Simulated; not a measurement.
Consider C in the diamond structure (space group Fd-3m, No. 227; a = 3.554 Å).

The change: hydrostatic tension (pressure −1 GPa).

Levels (PAW): PBEsol (420 eV, no spin-orbit coupling); r2SCAN (500 eV, no SOC); HSE06 (420 eV, no spin-orbit coupling).

One geometry, relaxed with PBEsol, under each level:

Notes on the quantities. hole mass: degenerate bands, along [100].

```tsv
level	band gap	lowest conduction level above the VBM at special points	electron mass	hole mass	pressure
PBEsol	4.03 eV	X 4.63 eV; K 5.55 eV; U 5.55 eV; Γ 5.56 eV	1.6 mₑ along k, 0.29 mₑ across (off the special points)	0.29, 0.29, 0.52 mₑ (at Γ)	-1.00 GPa
r2SCAN	4.37 eV	X 5.04 eV; K 6.01 eV; U 6.01 eV; Γ 5.90 eV	1.6 mₑ along k, 0.27 mₑ across (off the special points)	0.28, 0.28, 0.47 mₑ (at Γ)	1.47 GPa
HSE06	5.31 eV	X 5.94 eV; K 6.92 eV; U 6.92 eV; Γ 7.00 eV	–	–	–
```

Single points use the geometry relaxed with PBEsol. Their cutoffs differ, which shifts pressures a little. The hybrid gap comes from the SCF mesh plus the semilocal run's edge points and a few special points and is an upper bound. Load acts through the strain it causes; cell and atoms are relaxed under it. Effective masses come from finite differences of ±0.01 Å⁻¹. Along k means along the line from Γ to the band edge. No phonon test of stability was made.
